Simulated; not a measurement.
# Pulling apart bcc Ta on a (211) plane

A periodic column of 9 atoms of bcc Ta on a (211) plane, 12.2 Å high with a cross-section of 13.49 Å², is opened rigidly by δ between two planes (Ta and Ta) that lie 1.35 Å apart in the crystal; no atom relaxes. E is the energy per area over the closed crystal. It reaches 5.60 J/m² at δ = 3.5 Å and 5.800 J/m² at 7 Å, which is taken as W, the work of separation into unrelaxed faces. Rose's binding relation, made for metals, has E = W·[1 - (1 + t)·exp(-t)] with t = δ/λ, so each row gives a t, and t should be a line through zero in δ. At large t a small error in W moves t much: 1 % in W is about 0.05 at t = 3. These are PBE (plane waves to 420 eV, PAW) values and carry that method's errors. All rows share a 14×9×4 k mesh and Fermi-Dirac smearing of 0.1 eV (energies taken to zero smearing), without spin polarisation or spin-orbit coupling.

```
δ (Å)     t  E (J/m²)
-----  ----  --------
0.30   0.40     0.357
0.45   0.61     0.725
0.60   0.82     1.159
0.80   1.11     1.776
1.00   1.41     2.382
1.70      ?         ?
```

The 5 complete rows are fitted with a straight line, t against δ. With u = δ - 0.63, the rows have u = -0.33000, -0.18000, -0.03000, 0.17000, 0.37000. Means: u 0, t 0.870. About the means, the sum of products is 0.44400 and the sum of squares of u is 0.30800; the slope is their ratio. Least squares gives t = 0.870 + 1.442·u. Residuals (row less fit): 0.006, 0.000, -0.007, -0.005, 0.006; standard error 0.007 (degrees of freedom: 3). The slope gives λ = 0.69 Å, and the line's value at δ = 0 is -0.04, where the relation has zero. The relation's largest opening stress is W/(e·λ) = 5.800/(2.718 × 0.69) × 10 = 31 GPa; the steepest step between computed openings has 31 GPa.

Question: What does the fit predict for t at δ = 1.70, and how far is the calculated value from it?

Answer: u = 1.07000, so t = 0.870 + 1.442 × 1.07000 = 2.413. The calculation gives 2.43, 0.017 above the prediction (0.8 % of the range of t in the table). The row lies outside the fitted rows, so this is an extrapolation.

 Openings of 0.15, 1.3, 2.2 and 2.8 Å were run too and aren't shown. Only series are tabulated where E rises all the way to W of 0.6 J/m² or more and the shown t lie near a line through zero, so the table doesn't show how often the relation holds.

In energy, the predicted t means E = 5.800 × [1 - (1 + 2.41)·exp(-2.41)] = 4.02 J/m², against 4.04 J/m² from the run.

Each row is one calculation, so residuals can be the form's limits or numerical noise.
